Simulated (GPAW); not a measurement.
**A series of runs on AlAgS2 (I-42d, 8 atoms in the cell)**

AlAgS2 is modelled in the tetragonal space group I-42d (No. 122), the chalcopyrite structure, Pearson symbol tI16. Conventional cell: a = b = 5.6950 Å, c = 10.2600 Å, α = β = γ = 90.00°. Ag on 4a sees 4 S at 2.567 Å (tetrahedral). Al on 4b sees 4 S at 2.229 Å (tetrahedral). S on 8d is surrounded by 2 Al at 2.229 Å and 2 Ag at 2.567 Å (tetrahedral). (Neighbours: up to the widest gap in distance over summed covalent radii, below 1.35, at either atom; cation-cation and far metal-metal contacts left out.)
(The calculation used a cell of 8 atoms; values per cell refer to that cell.)

Base run A: PBEsol, GPAW PAW datasets PBEsol (made by gpaw-setup) (GPAW), self-consistent single point.

Its settings: mode = pw; ecut = 550 eV; xc = PBEsol; kpts = 4 4 4; mesh shift (steps) = 0 0 0; occupations.name = methfessel-paxton; occupations.width = 0.272 eV; occupations.order = 0; nbands = -16; convergence.forces = 0.001 eV/Å; symmetry.symmorphic = false; symmetry.tolerance = 0.0005; maxiter = 100.

The starting cell comes from a database of published, mostly measured structures (it also holds non-ambient and calculated ones), without a prior relaxation at this level.

ΔF is the free energy per atom less that of run A. A dash stands where there is no value to compare (another energy zero or no entropy term, no result, no spin, no clean gap, a mesh too coarse for one, or, as for run A's gap, empty bands that were not converged). Absolute energies have different zeros for different potentials, functionals, Hubbard and dispersion terms and are not compared across them.

Run A gave: largest force (eV/Å) 0.705.

Runs:
- B: mode: pw → lcao; ecut: 550 eV → default; nbands: -16 → default; h: default → 0.2 Å; basis: default → dzp [PBEsol, LCAO dzp]
- C: mode: pw → lcao; ecut: 550 eV → default; nbands: -16 → default; h: default → 0.2 Å; basis: default → szp(dzp) [PBEsol, LCAO szp(dzp)]
- D: mode: pw → lcao; ecut: 550 eV → default; nbands: -16 → default; h: default → 0.2 Å; basis: default → sz(dzp) [PBEsol, LCAO sz(dzp)]
- E: mode: pw → fd; ecut: 550 eV → default; nbands: -16 → -8; h: default → 0.2 Å; h: default → 0.2 Å; convergence.bands: default → -6 [PBEsol, real-space grid]

What does run E change against A?

The free energy goes up by 47.2 meV/atom and the largest force moves little (0.705 to 0.706 eV/Å).

What does run B change against A?

The free energy rises by 351 meV/atom and the largest force goes from 0.705 to 0.802 eV/Å.

What does run D change against A?

The free energy rises by 1.07 eV/atom and the largest force goes from 0.705 to 1.358 eV/Å.

| run | ΔF (meV/atom) | largest force (eV/Å) | gap on the mesh (eV) |
|---|---|---|---|
| A | 0.00 | 0.705 | – |
| B | 351.2 | 0.802 | 1.992 |
| C | 528.4 | 1.029 | 1.963 |
| D | 1068.1 | 1.358 | 1.225 |
| E | 47.2 | 0.706 | 1.984 |
